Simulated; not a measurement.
## Functionals side by side, with their cost (level): NaSbF6 (P1, 8 atoms in the cell)

Cell: a = 5.8472 Å, b = 5.8472 Å, c = 5.8472 Å, α = 60.00°, β = 60.00°, γ = 60.00°.

Program: an electronic-structure code, default PAW files made with PBE; each row names its functional.

Base settings: basis.ecutwfc = 420 eV; kpoints.mp_grid.grid = 3 3 3; hamiltonian.xc = hse06; hamiltonian.pseudopotentials = {kind: paw} (the program's default PAW files); scf.occupations.method = fixed.

Differences are taken from HSE06, a reference of convenience: it is no measurement, and no ranking of the functionals follows.

Core times come from one kind of shared machine and are given to one figure; runs under 30 s give none.

The starting cell comes from a database of computed structures (which also holds hypothetical and non-ambient phases and stackings), without a prior relaxation at this level. Its atoms were displaced at random from the sites of space group no. 225. Spin-orbit coupling is off. In the base run, forces exceed 1 eV/Å. The program's pressure includes its estimate of the finite-basis (Pulay) stress.

| level | gap on the mesh less reference (eV) | pressure less reference (GPa) | largest difference in the force on any atom (eV/Å) | core time / reference (rough) |
|---|---|---|---|---|
| PBEsol | -2.406 | 1.62 | 0.437 | – |
| PBE0 | 0.787 | 0.02 | 0.006 | 0.8 |
| HSE06 | 0.000 | 0.00 | 0.000 | 1 |

PBEsol ran in under 30 s, against roughly 300 s for HSE06.

Keys are those of the program.
